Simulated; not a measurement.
Defect migration in Nb2O5 (C2/c): O vacancy, charge state +2. Level of theory: PBE, PAW (plane waves to 420 eV).

112-site cell at the relaxed PBE lattice, the Γ point alone, smearing 0.01 eV, spin-restricted, no finite-size correction. Static, classical nuclei. The charge state is imposed; whether it is stable for some Fermi level was not computed. Forms of the defect that were not tried may lie lower. The start lies 0.56 eV above the lowest site run (PBE).

Barriers: single points on a 2×2×2 k-point mesh shifted by half a step at the bands' geometries.

The step: a nearby O atom hops onto the vacant site. Atoms about the jump, Cartesian Å from the middle of the jump, before and after:

```csv
atom,x0,y0,z0,x1,y1,z1
O1,1.02,0.22,-0.28,-1.02,-0.22,0.28
Nb2,0.82,-1.36,0.96,0.49,-1.36,1.03
Nb3,-1.55,-1.23,-1.90,-1.51,-1.17,-1.70
Nb4,1.25,1.28,-1.78,1.25,1.51,-2.18
O5,0.28,-2.10,-1.10,0.38,-2.02,-1.04
O6,-0.58,0.33,-2.46,-0.48,0.38,-2.42
O7,0.59,-0.23,2.35,0.62,-0.21,2.43
O8,0.30,2.84,-1.11,0.36,2.76,-1.05
O9,-0.43,2.21,1.64,-0.37,2.18,1.67
O10,-2.16,2.19,-0.50,-2.20,2.26,-0.48
O11,-2.14,-2.45,-0.39,-2.15,-2.65,-0.41
```

Predict the transition state.


```csv
atom,x,y,z
O1,0.03,-0.01,-0.33
Nb2,0.65,-1.32,0.97
Nb3,-1.41,-1.15,-1.73
Nb4,1.12,1.33,-1.95
O5,0.32,-2.30,-1.16
O6,-0.62,0.38,-2.67
O7,0.61,-0.21,2.40
O8,0.29,2.78,-1.06
O9,-0.43,2.21,1.68
O10,-2.19,2.23,-0.49
O11,-2.09,-2.40,-0.27
```
It lies 0.32 eV above the start and 0.88 eV above the end. The saddle point's order was not checked.
